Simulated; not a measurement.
Troubleshooting the program: a failed run on GePt (Pnma, 8 atoms in the cell). The aim is a self-consistent single point with DFT, revPBE, plane waves, PAW files made with PBE.

The input file:

Input:
```yaml
# GePt
crystal:
  lattice:
    - [5.757161, 0.000000, 0.000000]
    - [0.000000, 3.730776, 0.000000]
    - [0.000000, 0.000000, 6.112782]
  atoms:
    - { symbol: Ge, position: [0.813930, 0.750000, 0.588010] }
    - { symbol: Ge, position: [0.186070, 0.250000, 0.411990] }
    - { symbol: Ge, position: [0.686070, 0.250000, 0.088010] }
    - { symbol: Ge, position: [0.313930, 0.750000, 0.911990] }
    - { symbol: Pt, position: [0.001850, 0.750000, 0.192710] }
    - { symbol: Pt, position: [0.998150, 0.250000, 0.807290] }
    - { symbol: Pt, position: [0.498150, 0.250000, 0.692710] }
    - { symbol: Pt, position: [0.501850, 0.750000, 0.307290] }
kpoints:
  mp_grid: { grid: [5, 7, 5], shift: [0.5, 0.5, 0.5] }
hamiltonain:
  xc: revpbe
  pseudopotentials: { kind: paw }
scf:
  occupations: { method: cold, width: 0.272 }
output:
  forces: true
  eigenvalues: true
  stress: true
hamiltonian:
  pseudopotentials: { kind: paw, paw: { folder: ./paw } }
```

Output, abridged:

```
Error: YAML parse error: error: line 18 column 1: unknown field `hamiltonain`, expected one of crystal, accuracy, basis, kpoints, hamiltonian, magnetization, projection, total_charge, correlation, batch, efield, external_charges, scf, relax, neb, saddle, md, ramp, phonons, dielectric, real_time, elastic, magnetic_configurations, gw, evaluate, workflow, output, checkpoint, execution
  --> <input>:18:1
   |
16 | kpoints:
17 |   mp_grid: { grid: [5, 7, 5], shift: [0.5, 0.5, 0.5] }
18 | hamiltonain:
   | ^ unknown field `hamiltonain`, expected one of crystal, accuracy, basis, kpoints, hamiltonian, magnetization, projection, total_charge, correlation, [...]
19 |   xc: revpbe
20 |   pseudopotentials: { kind: paw }
   |
```

**Question.** Read the log: what does the program object to, and what is the fix?

**Answer.** The program does not know the word hamiltonain. To fix it, write hamiltonian, and merge the second hamiltonian block at the end of the file into this one, since a YAML key may stand only once at its level. The program stopped before any SCF iteration.

An input that runs soundly differs in these lines (not the only fix; some lines may just follow from the change or write a value another way):
```diff
-hamiltonain:
+hamiltonian:
-  pseudopotentials: { kind: paw }
+  pseudopotentials: { paw: { folder: ./paw }, kind: paw }
-hamiltonian:
-  pseudopotentials: { kind: paw, paw: { folder: ./paw } }
```

With that input, the run converged in 9 iterations: free energy E − TS (on the zero of these files) -67338.1335 eV; Fermi level (on the code's own zero) 17.65 eV; pressure 6.89 GPa; largest force (vector length) 0.131 eV/Å (DFT, revPBE, plane waves, PAW files made with PBE).

On the sound input: the starting cell comes from a database of computed structures (which also holds hypothetical and non-ambient phases and stackings), without a prior relaxation at this level. Its lattice was rescaled by a random factor within 2.5 % of one. Spin polarisation is off. With a pressure of about 7 GPa the cell is away from its equilibrium volume at this level. The program's pressure includes its estimate of the finite-basis (Pulay) stress.
